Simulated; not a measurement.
Structures of equal composition on the (210) surface of germanium: H on 3 of 4 dangling bonds, none on a two-bond Ge at depth 0.0 Å; H on 3 of 4 dangling bonds, none on a one-bond Ge at depth 0.6 Å; H on 3 of 4 dangling bonds, none on a one-bond Ge at depth 1.3 Å. One-bond and two-bond count the dangling bonds of a Ge atom before H is added; each structure leaves just one of them bare, so the two-bond Ge named still carries one H. The slabs share one bottom face, and each structure is named by its start. These are constructed structures in small cells; real faces may alloy, dewet or reconstruct in larger ones, and not all known structures of the face are among them. Slabs of about 13 Å with all that they carry, Fermi-Dirac smearing of 0.025 eV. Bottom of the slabs: built like the top, H on every dangling bond, free. Relaxed from the named starts with such symmetry as they have, on meshes of like density; energies extrapolated to zero smearing; no spin-orbit coupling, no U. Spin-polarised runs, if any, are marked in brackets, and their order is one that fits the cell; the others ran without spin. Where a second, spin-polarised start was run, the lower counts.

Level of theory: PBE (plane waves to 420 eV, PAW).

Q: Order them by energy per 1x1 cell (lowest first) at the level PBE.

A: H on 3 of 4 dangling bonds, none on a one-bond Ge at depth 1.3 Å (0.000 eV [spin, 1.0 μB a cell], no gap over 0.04 eV on the mesh), H on 3 of 4 dangling bonds, none on a one-bond Ge at depth 0.6 Å (0.037 eV [spin, 1.0 μB a cell], a narrow gap of 0.11 eV by band count), H on 3 of 4 dangling bonds, none on a two-bond Ge at depth 0.0 Å (0.203 eV [spin, 0.8 μB a cell], no gap over 0.04 eV on the mesh)
